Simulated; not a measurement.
Hypothetical P6_3/mmc SiS2: element substitutions

Base system: SiS2 in the 2H-MoS2 type structure (space group P6_3/mmc, No. 194; a = 3.210 Å, c = 11.768 Å; a hypothetical phase, not in the database extracts checked; layered, stacked along the Cartesian z axis).

Each row replaces one element on all its sites; cell and atoms are relaxed.

The values are results of Kohn–Sham DFT with the PBE-D3(BJ) functional, run with PAW and 420 eV plane waves, no SOC, earlier PAW set, not measurements.

```csv
variant,c/a ratio,volume per atom
base,3.666,17.50 Å³
Si → Pt,3.033,17.55 Å³
Si → H,2.791,13.33 Å³
Si → Pb,[?],[?]
```

Task: What belongs in the blanks?

Result: 
- Si → Pb, c/a ratio: 2.825
- Si → Pb, volume per atom: 22.89 Å³

Stability against distortions was not tested. As relaxed here, PtS2, HS2 and PbS2 are hypothetical phases, not in the database extracts checked. The final runs are not spin-polarised. PtS2, HS2 and PbS2 changed shape or symmetry markedly on relaxing and may have left the parent's structure type. PtS2 has a high density of states at the Fermi level and may be magnetic at this level. The D3 term's C6 switches between coordination references near this geometry, which can add small steps to energies.
